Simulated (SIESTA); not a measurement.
# Worked example: self-consistent single point of LaC2 (I4/mmm, 3 atoms in the cell) in SIESTA

Method of the run: SIESTA 5.4.2 with GGA PBEsol, numerical atomic orbitals DZP, PseudoDojo PBEsol standard norm-conserving potentials (rewritten from UPF to PSML).

Input:

```
# files in the folder: La.psml C.psml (PseudoDojo PBEsol standard)
SystemName  LaC2
SystemLabel siesta

NumberOfAtoms                3
NumberOfSpecies              2
%block ChemicalSpeciesLabel
  1 57 La
  2 6 C
%endblock ChemicalSpeciesLabel
LatticeConstant              1.0 Ang
%block LatticeVectors
    -1.977175000    1.977175000    3.288245000
     1.977175000   -1.977175000    3.288245000
     1.977175000    1.977175000   -3.288245000
%endblock LatticeVectors
AtomicCoordinatesFormat      Ang
%block AtomicCoordinatesAndAtomicSpecies
     0.000000000    0.000000000    0.000000000  1
    -0.000000000    0.000000000    2.642828271  2
     0.000000000   -0.000000000    3.933661729  2
%endblock AtomicCoordinatesAndAtomicSpecies

XC.functional                GGA
XC.authors                   PBEsol
PAO.BasisSize                DZP
PAO.EnergyShift              0.01 Ry
MeshCutoff                   350 Ry
%block kgrid.MonkhorstPack
   14   0   0  0.0
    0  14   0  0.0
    0   0  14  0.0
%endblock kgrid.MonkhorstPack
OccupationFunction           FD
ElectronicTemperature        100.0 meV

MaxSCFIterations             150
SCF.Mixer.Method             Pulay
SCF.Mixer.Weight             0.25
SCF.Mixer.History            8
SCF.DM.Tolerance             1.0E-05
Diag.ParallelOverK           true
WriteForces                  true
```

Output (repeated stretches shortened):

```
reinit: Reading from file input.fdf

reinit: System Name: LaC2
reinit: System Label: siesta

coor:   Atomic-coordinates input format  =     Cartesian coordinates
coor:                                          (in Angstroms)

siesta: Atomic coordinates (Bohr) and species
siesta:      0.00000   0.00000   0.00000  1        1
siesta:     -0.00000   0.00000   4.99422  2        2
siesta:      0.00000  -0.00000   7.43354  2        3

siesta: System type = bulk

initatomlists: Number of atoms, orbitals, and projectors:      3    45    48

siesta: ******************** Simulation parameters ****************************
redata: Spin configuration                          = none
redata: Time-Reversal Symmetry                      = T
redata: Number of Atomic Species                    =        2
redata: Mesh Cutoff                                 =   350.0000 Ry
redata: Net charge of the system                    =     0.0000 |e|
redata: Min. number of SCF Iter                     =        0
redata: Max. number of SCF Iter                     =      150
redata: SCF convergence failure will abort job
redata: SCF mix quantity                            = Hamiltonian
redata: Mix DM or H after convergence               =   F
redata: Recompute H after scf cycle                 =   F
redata: Mix DM in first SCF step                    =   T
redata: No kicks to SCF
redata: DM Mixing Weight for Kicks                  =     0.5000
redata: Require Harris convergence for SCF          =   F
redata: Harris energy tolerance for SCF             =     0.000100 eV
redata: Require DM convergence for SCF              =   T
redata: DM tolerance for SCF                        =     0.000010
redata: Require EDM convergence for SCF             =   F
redata: EDM tolerance for SCF                       =     0.001000 eV
redata: Require H convergence for SCF               =   T
redata: Hamiltonian tolerance for SCF               =     0.001000 eV
redata: Require (free) Energy convergence for SCF   =   F
redata: (free) Energy tolerance for SCF             =     0.000100 eV
redata: Using DFT-D3 dispersion                     =   F
redata: Using Saved Data (generic)                  =   F
redata: Method of Calculation                       = Diagonalization
redata: Electronic Temperature                      =  1160.4518 K
redata: Number of TDED substeps                     =        3
redata: Dynamics option                             = Single-point calculation
redata: Save all siesta data in one NC              =   F
redata: ***********************************************************************

%block SCF.Mixers
  Pulay
%endblock SCF.Mixers

%block SCF.Mixer.Pulay
  # Mixing method
  method pulay
  variant stable

  # Mixing options
  weight 0.2500
  weight.linear 0.2500
  history 8
%endblock SCF.Mixer.Pulay

DM_history_depth set to one: no extrapolation allowed by default for geometry relaxation
Size of DM history Fstack: 1
Total number of electrons:    19.000000
Total ionic charge:    19.000000

* ProcessorY, Blocksize:    1  46

* Orbital distribution balance (max,min):    45    45

k-point displ. along   1 input, could be:     0.00    0.50
k-point displ. along   2 input, could be:     0.00    0.50
k-point displ. along   3 input, could be:     0.00    0.50
 Kpoints in:         1568 . Kpoints trimmed:         1484

siesta: k-grid: Number of k-points = 1484
siesta: k-points from Monkhorst-Pack grid
siesta: k-cutoff (effective) =    27.680 Ang
siesta: k-point supercell and displacements
siesta: k-grid:    14     0     0      0.000
siesta: k-grid:     0    14     0      0.000
siesta: k-grid:     0     0    14      0.000

diag: Algorithm                                     = D&C
diag: Parallel over k                               =   F
diag: Use parallel 2D distribution                  =   F
diag: Parallel block-size                           = 46
diag: Parallel distribution                         =     1 x     1
diag: Used triangular part                          = Lower
diag: Absolute tolerance                            =  0.100E-15
diag: Orthogonalization factor                      =  0.100E-05
diag: Memory factor                                 =  1.0000

superc: Internal auxiliary supercell:     5 x     5 x     9  =     225
superc: Number of atoms, orbitals, and projectors:    675  10125  10800

                        Single-point calculation

superc: Internal auxiliary supercell:     5 x     5 x     9  =     225
superc: Number of atoms, orbitals, and projectors:    675  10125  10800

outcell: Unit cell vectors (Ang):
       -1.977175    1.977175    3.288245
        1.977175   -1.977175    3.288245
        1.977175    1.977175   -3.288245

outcell: Cell vector modules (Ang)   :    4.316364    4.316364    4.316364
outcell: Cell angles (23,13,12) (deg):    125.4754    125.4754     80.7521
outcell: Cell volume (Ang**3)        :     51.4179
new_DM -- step:     1
Initializing Density Matrix...

Attempting to read DM from file... Failed...
DM filled with atomic data:

InitMesh: MESH = 48 x 48 x 36 = 82944
InitMesh: Mesh cutoff (required, used) =   350.000   401.745 Ry

stepf: Fermi-Dirac step function

        iscf     Eharris(eV)        E_KS(eV)     FreeEng(eV)     dDmax    Ef(eV) dHmax(eV)
   scf:    1    -1273.036694    -1278.684034    -1278.711575  1.799073 -5.449668  6.381099
   scf:    2    -1282.191793    -1280.740130    -1280.767985  0.101521 -5.173003  2.303315
   scf:    3    -1281.155827    -1281.052236    -1281.080030  0.066870 -5.092592  0.206479
   scf:    4    -1281.055352    -1281.055891    -1281.083988  0.017201 -5.129827  0.222984
   scf:    5    -1281.049692    -1281.055766    -1281.084032  0.012916 -5.123445  0.184674
   scf:    6    -1281.059465    -1281.058281    -1281.086464  0.005804 -5.127393  0.011575
   scf:    7    -1281.058299    -1281.058291    -1281.086473  0.000311 -5.127139  0.008262
   scf:    8    -1281.058306    -1281.058300    -1281.086477  0.000265 -5.127269  0.001636
   scf:    9    -1281.058302    -1281.058301    -1281.086478  0.000057 -5.127304  0.000101
   scf:   10    -1281.058301    -1281.058301    -1281.086478  0.000005 -5.127299  0.000009

SCF Convergence by DM+H criterion
max |DM_out - DM_in|         :     0.0000050044
max |H_out - H_in|      (eV) :     0.0000089911
SCF cycle converged after 10 iterations

Using DM_out to compute the final energy and forces

siesta: E_KS(eV) =            -1281.0583

siesta: E_KS - E_eggbox =     -1281.0583

siesta: Atomic forces (eV/Ang):
     1    0.000000    0.000000   -0.000000
     2   -0.000082   -0.000082   -2.026063
     3    0.000082    0.000082    2.026063
   Tot    0.000000    0.000000   -0.000000
   Max    2.026063
   Res    0.955095    sqrt( Sum f_i^2 / 3N )
   Max    2.026063    constrained

Stress tensor Voigt[x,y,z,yz,xz,xy] (kbar):       30.78       30.78      -89.69       -0.05       -0.05       -0.06
(Free)E + p*V (eV/cell)    -1280.7855
Target enthalpy (eV/cell)    -1281.0865

siesta: Program's energy decomposition (eV):
siesta: Ebs     =      -329.362591
siesta: Eions   =      1949.054043
siesta: Ena     =       466.257384
siesta: Ekin    =       428.982022
siesta: Enl     =       104.447352
siesta: Eso     =         0.000000
siesta: Edftu   =         0.000000
siesta: DEna    =         6.261899
siesta: DUscf   =         1.063064
siesta: DUext   =         0.000000
siesta: Ex      =      -307.388199
siesta: Ec      =       -31.627779
siesta: Exc     =      -339.015978
siesta: Eharris =     -1281.058301
siesta: Etot    =     -1281.058301
siesta: FreeEng =     -1281.086478

siesta: Atomic forces (eV/Ang):
siesta:      1    0.000000    0.000000   -0.000000
siesta:      2   -0.000082   -0.000082   -2.026063
siesta:      3    0.000082    0.000082    2.026063
siesta: ----------------------------------------
siesta:    Tot    0.000000    0.000000   -0.000000

siesta: Stress tensor (static) (eV/Ang**3):
siesta:     0.019210   -0.000036   -0.000031
siesta:    -0.000036    0.019210   -0.000031
siesta:    -0.000031   -0.000031   -0.055982

siesta: Cell volume =         51.417905 Ang**3

siesta: Pressure (static):
siesta:                Solid            Molecule  Units
siesta:           0.00006375         -0.00012090  Ry/Bohr**3
siesta:           0.00585371         -0.01110089  eV/Ang**3
siesta:           9.37867094        -17.78559223  kBar
```

The run converged in 10 iterations.

The starting cell comes from a database of computed structures (which also holds hypothetical and non-ambient phases and stackings), without a prior relaxation at this level. Its lattice was rescaled by a random factor within 2.5 % of one. Values carry the incompleteness of an atom-centred basis. Forces in this geometry exceed 1 eV/Å.

Cost on one core of a shared machine: roughly 70 s.
